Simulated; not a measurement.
Most stable of the computed structures of the (117) surface of germanium against the chemical potentials. Δμ(H) counts from half an H2 molecule at 0 K. Candidates: unpaired: 0 pairs of surface atoms bonded, no caps (3 Ge–Ge bonds formed); 3 pairs of surface atoms bonded, no caps; 3 pairs of surface atoms bonded, H on 7 of 8 dangling bonds, none on a paired Ge at depth 0.8 Å [spin, 1.0 μB a cell]; 3 pairs of surface atoms bonded, H on every dangling bond; 3 pairs of surface atoms bonded, H on all but both atoms of one pair (paired Ge at depth 0.0 Å); 3 pairs of surface atoms bonded, H on 7 of 8 dangling bonds, none on a paired Ge at depth 0.6 Å [spin, 1.0 μB a cell]; 3 pairs of surface atoms bonded, H on 7 of 8 dangling bonds, none on a one-bond Ge at depth 1.6 Å [spin, 1.0 μB a cell]; 3 pairs of surface atoms bonded, H on 7 of 8 dangling bonds, none on a paired Ge at depth 0.0 Å [spin, 1.0 μB a cell]; unpaired: 0 pairs of surface atoms bonded, H on every dangling bond; 3 pairs of surface atoms bonded, H on all but both atoms of one pair (paired Ge at depth 0.6 Å). Reservoirs: Ge: germanium. These are constructed structures in small cells; real faces may alloy, dewet or reconstruct in larger ones, and not all known structures of the face are among them. Slabs of about 14 Å with all that they carry, Fermi-Dirac smearing of 0.025 eV. Bottom of the slabs: 3 pairs of surface atoms bonded in every slab, H on every dangling bond, free. Relaxed from the named starts with such symmetry as they have, on meshes of like density; energies extrapolated to zero smearing; no spin-orbit coupling, no U. Spin-polarised runs, if any, are marked in brackets, and their order is one that fits the cell; the others ran without spin.

Calculation: PBE (plane waves to 420 eV, PAW).

```
Δμ(H) (eV)                                           lowest structure
----------  ---------------------------------------------------------
-2.0                         3 pairs of surface atoms bonded, no caps
-1.5                         3 pairs of surface atoms bonded, no caps
-1.0                         3 pairs of surface atoms bonded, no caps
-0.5                                                              ___
0.0                                                               ___
```

Problem. Complete the blanks.

Solution. 
- -0.5, lowest structure: 3 pairs of surface atoms bonded, no caps
- 0.0, lowest structure: 3 pairs of surface atoms bonded, H on every dangling bond
